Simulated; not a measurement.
Here is the relaxed structure of a cell with a dislocation dipole in Sc (hcp):

```xyz
72
Lattice="19.907 0.000 0.000 8.295 17.240 0.000 0.000 0.000 5.186" Properties=species:S:1:pos:R:3 pbc="T T T"
Sc     0.332     0.212    -0.013
Sc    20.238     2.099     2.580
Sc     1.989     3.098    -0.013
Sc    21.901     4.838     2.580
Sc     3.650     0.212    -0.013
Sc     3.648     2.100     2.580
Sc     5.307     3.098    -0.013
Sc     5.313     4.838     2.580
Sc     3.653     5.974    -0.013
Sc    21.901     7.903     2.580
Sc     3.651     9.038    -0.013
Sc    23.563    10.777     2.580
Sc     6.968     0.212    -0.013
Sc     6.966     2.099     2.580
Sc     8.625     3.096    -0.013
Sc     8.631     4.837     2.580
Sc     6.973     5.972    -0.013
Sc     5.309     7.903     2.580
Sc     6.968     9.036    -0.013
Sc     6.973    10.777     2.580
Sc     5.315    11.775    -0.013
Sc    25.220    13.662     2.580
Sc     6.970    14.614    -0.013
Sc    26.878    16.499     2.580
Sc    10.286     0.211    -0.013
Sc    10.284     2.098     2.580
Sc    11.943     3.095    -0.013
Sc    11.948     4.835     2.580
Sc    10.290     5.970    -0.013
Sc     8.626     7.901     2.580
Sc    10.286     9.035    -0.013
Sc    10.291    10.775     2.580
Sc     8.633    11.774    -0.013
Sc     8.630    13.661     2.580
Sc    10.287    14.614    -0.013
Sc    10.288    16.499     2.580
Sc    13.604     0.210    -0.013
Sc    13.602     2.098     2.580
Sc    15.260     3.096    -0.013
Sc    15.264     4.835     2.580
Sc    13.605     5.970    -0.013
Sc    11.945     7.899     2.580
Sc    13.605     9.034    -0.013
Sc    13.610    10.774     2.580
Sc    11.950    11.773    -0.013
Sc    11.948    13.660     2.580
Sc    13.605    14.614    -0.013
Sc    13.606    16.499     2.580
Sc    16.922     0.211    -0.013
Sc    16.920     2.098     2.580
Sc    18.578     3.097    -0.013
Sc    18.582     4.837     2.580
Sc    16.921     5.971    -0.013
Sc    15.266     7.899     2.580
Sc    16.924     9.036    -0.013
Sc    16.928    10.775     2.580
Sc    15.268    11.773    -0.013
Sc    15.266    13.661     2.580
Sc    16.923    14.614    -0.013
Sc    16.923    16.499     2.580
Sc    20.240     5.974    -0.013
Sc    18.585     7.901     2.580
Sc    20.242     9.038    -0.013
Sc    20.246    10.777     2.580
Sc    18.586    11.774    -0.013
Sc    18.584    13.662     2.580
Sc    20.241    14.613    -0.013
Sc    20.241    16.499     2.580
Sc    21.904    11.775    -0.013
Sc    21.902    13.662     2.580
Sc    23.559    14.613    -0.013
Sc    23.560    16.500     2.580
```

k-points: Γ-centred 1×1×7 mesh; occupations: Fermi-Dirac, 0.10 eV; spin polarisation not allowed. Spin-orbit coupling is left out.

Problem. What energy per length of line does PBE give over the perfect cell, and how are the core atoms bonded?

Solution. 
* **energy over the perfect cell per length of line (core and elastic energy of this array)**: 0.160 eV/Å
* **number of neighbours within 3.793 Å**: 11 for 12 atoms, 12 for 48 atoms, 13 for 12 atoms
* **mean Sc-Sc distance (least to greatest)**: 3.275 Å (3.064 to 3.636)
